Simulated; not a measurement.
Start of a relaxation of (Hf,Ti)O2 alloy cell HfTiO4 (monoclinic (baddeleyite) start), prepared with a machine-learned potential:

```xyz
24
Lattice="9.8671 -0.0003 -1.5482 -0.0002 5.0078 0.0000 0.1086 0.0000 5.3708" Properties=species:S:1:pos:R:3 pbc="T T T"
Hf     1.4987     2.3225     3.6085
Hf     6.4324     2.3224     2.8343
Ti     3.7472     2.6883     1.0171
Ti     8.6799     2.6881     0.2427
Ti     3.8015     4.8226     3.7026
Ti     8.7343     4.8224     2.9282
Hf     1.4446     0.1809     0.9231
Hf     6.3785     0.1804     0.1488
O      0.3515     0.9818     4.6880
O      5.2847     0.9814     3.9137
O      4.5682     4.0278     0.0426
O      9.5022     4.0279    -0.7314
O      4.6225     3.4832     2.7280
O      9.5562     3.4827     1.9541
O      0.2973     1.5215     2.0026
O      5.2305     1.5215     1.2282
O      2.2523     4.0120     4.5617
O      7.1860     4.0116     3.7875
O      2.7093     1.5058    -0.1322
O      7.6427     1.5057    -0.9064
O      2.7635     0.9972     2.5533
O      7.6971     0.9967     1.7791
O      2.1981     3.4990     1.8761
O      7.1318     3.4988     1.1019
```

These are PBE (plane waves to 420 eV, PAW) values and carry that method's errors. No spin–orbit coupling; the runs are not spin-polarised. Its k-point mesh 2×4×4, Fermi–Dirac width 0.01 eV.

Held fixed: nothing of the cell; free forces relaxed under 0.03 eV/Å.

What does it relax into, and how much energy is released?

The energy falls by 0.045 eV, and the end has space group Pc, which the start had and the run cannot lower.

```xyz
24
Lattice="9.8612 0.0000 -1.4444 0.0000 4.9924 0.0000 0.1671 0.0000 5.3839" Properties=species:S:1:pos:R:3 pbc="T T T"
Hf     1.5373     2.3293     3.6345
Hf     6.4679     2.3293     2.9123
Ti     3.7655     2.6508     1.0645
Ti     8.6961     2.6508     0.3423
Ti     3.8491     4.8372     3.7564
Ti     8.7797     4.8372     3.0342
Hf     1.4538     0.1663     0.9426
Hf     6.3843     0.1663     0.2204
O      0.3904     1.0059     4.7396
O      5.3210     1.0059     4.0174
O      4.5762     3.9782     0.0842
O      9.5068     3.9782    -0.6380
O      4.6598     3.5098     2.7761
O      9.5904     3.5098     2.0539
O      0.3068     1.4897     2.0476
O      5.2374     1.4897     1.3254
O      2.2995     4.0214     4.5777
O      7.2301     4.0214     3.8555
O      2.7251     1.5009    -0.1204
O      7.6557     1.5009    -0.8426
O      2.8087     0.9946     2.5716
O      7.7392     0.9947     1.8494
O      2.2160     3.4666     1.8857
O      7.1466     3.4666     1.1635
```
